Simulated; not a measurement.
Unnamed-code run on GaIr (Pm-3m, 2 atoms in the cell): self-consistent single point.

Computed with PBEsol with spin-orbit coupling, PAW files made with PBE (plane waves; the unnamed code).

```xyz
2
Lattice="3.0285 0.0000 0.0000 0.0000 3.0285 0.0000 0.0000 0.0000 3.0285" Properties=species:S:1:pos:R:3 pbc="T T T"
Ga     0.0000     0.0000     0.0000
Ir     1.5143     1.5143     1.5143
```

Reference input (self-consistent single point, DFT, PBEsol, plane waves, PAW files made with PBE): basis.ecutwfc = 30.9 Ry; kpoints.mp_grid.grid = 9 9 9; hamiltonian.xc = pbesol; hamiltonian.pseudopotentials = {kind: paw} (the program's default PAW files); scf.occupations.method = gaussian; scf.occupations.width = 0.0073 Ry. This run's input differs from it in these lines:

Unnamed-code input:
```diff
@@ -17,3 +17,6 @@
     paw: { folder: ./paw }
-    kind: paw
+    kind: paw_fr
+magnetization:
+  noncollinear: true
+  spin_orbit: true
 scf:
```

Output, abridged:

```
SCF iter   1: F=—  HF=-15575.929646 eV  |F-HF|=—  |Δ(HF+E_count)|=         —  Δρ=6.57e-2  dr2=6.14e-1  dr2_m=0.00e0 (ungated)  ethr=3.10e-3  |M|=0.00e0 ∫|m|=0.00e0 μB  |m|>n=0.0e0 m-floor=0.0e0 τ_xc=0.0e0  β_m=0.30  ⟨swp⟩=6.4  Hψ=2990  notcnv=0
all-band conjugate gradients solve this SCF's bands
preconditioner: auto → none
   [... lines left out ...]
SCF iter   6: F=—  HF=-15575.759254 eV  |F-HF|=—  |Δ(HF+E_count)|=   2.56e-5  Δρ=6.51e-5  dr2=9.60e-7  dr2_m=0.00e0 (ungated)  ethr=3.16e-7  |M|=0.00e0 ∫|m|=0.00e0 μB  |m|>n=0.0e0 m-floor=0.0e0 τ_xc=0.0e0  β_m=0.73  ⟨swp⟩=2.1  Hψ=1124  notcnv=0  defer=90
SCF iter   7: F=-15575.759254 eV  HF=-15575.759254 eV  |F-HF|=1.03e-8  |Δ(HF+E_count)|=   7.09e-8  Δρ=1.36e-5  dr2=1.35e-8  dr2_m=0.00e0 (ungated)  ethr=3.33e-10  |M|=0.00e0 ∫|m|=0.00e0 μB  |m|>n=0.0e0 m-floor=0.0e0 τ_xc=0.0e0  ⟨swp⟩=8.4  Hψ=3050  notcnv=0
SCF 1 converged in 7 iterations: F = -15575.759254 eV  dr2 = 1.35e-8
Magnetization: |M| = 0.0000 μB,  M = (+0.0000, +0.0000, +0.0000) μB
Absolute magnetization: 0.0000 μB (∫|m|)
  site 0: m = (+0.0000, +0.0000, +0.0000) μB, |m| = 0.0000 μB  (R = 1.08 Å)
  site 1: m = (+0.0000, +0.0000, +0.0000) μB, |m| = 0.0000 μB  (R = 1.08 Å)
Free energy (F): -15575.759254 eV
Internal energy: -15575.756178 eV  (E = F + TS)
E sigma→0 (E₀):  -15575.757716 eV
Entropy (-TS):   -0.003076 eV (-1.538 meV/atom)
Fermi energy:    20.321235 eV
--- Forces (eV/Å), atoms counted from 1 ---
  atom   1  Ga    -0.00000000    -0.00000000     0.00000000
  atom   2  Ir     0.00000000    -0.00000000     0.00000000
--- Stress (GPa, compression-positive) ---
       -1.756343       0.000000       0.000000
        0.000000      -1.756343       0.000000
        0.000000       0.000000      -1.756343
  P = ⅓ Tr σ = -1.7563 GPa (-17.563 kbar)
  The stress holds the Pulay correction. Without it, at fixed plane waves, as pw.x and ABINIT print it: P = -1.9270 GPa
```

The run converged in 7 iterations. Against the reference run the pressure goes from -2.05 to -1.76 GPa.

The starting cell comes from a database of computed structures (which also holds hypothetical and non-ambient phases and stackings), without a prior relaxation at this level. The unnamed code's pressure includes its estimate of the finite-basis (Pulay) stress.
